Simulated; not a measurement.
# Band gap of HfO2 (Pnma, No. 62, 12 atoms in the cell; start mp-741; a measured phase of this formula has another space group) at several levels of theory

No measured value is used here.

```tsv
level (code)	value (eV)	cell (Å³/atom)
LDA	3.24	9.52
PBEsol+SOC	3.24 (direct)	9.79
r²SCAN+SOC	3.88 (direct)	9.79
dielectric-dependent PBEsol hybrid	4.86	9.79
HSE06+SOC	4.87 (direct)	9.79
PBE0	5.68	9.79
```

Computed values are for a static lattice. Levels without +SOC have no spin–orbit coupling; where heavier elements are present it shifts gaps, mostly down, and can invert bands.  At every level the gap is the one on the run's own k mesh and can be too large; the hybrids' mesh (4×6×4) is the coarsest. Values are at the PBEsol cell; LDA at the level's own equilibrium cell. Cutoffs and k meshes differ between the levels. The program's density-functional and Hartree–Fock values are scalar-relativistic unless marked +SOC, with PAW data made under PBE.

A start named mp-… is a Materials Project structure, which need not be a measured phase.

The program is an electronic-structure code.
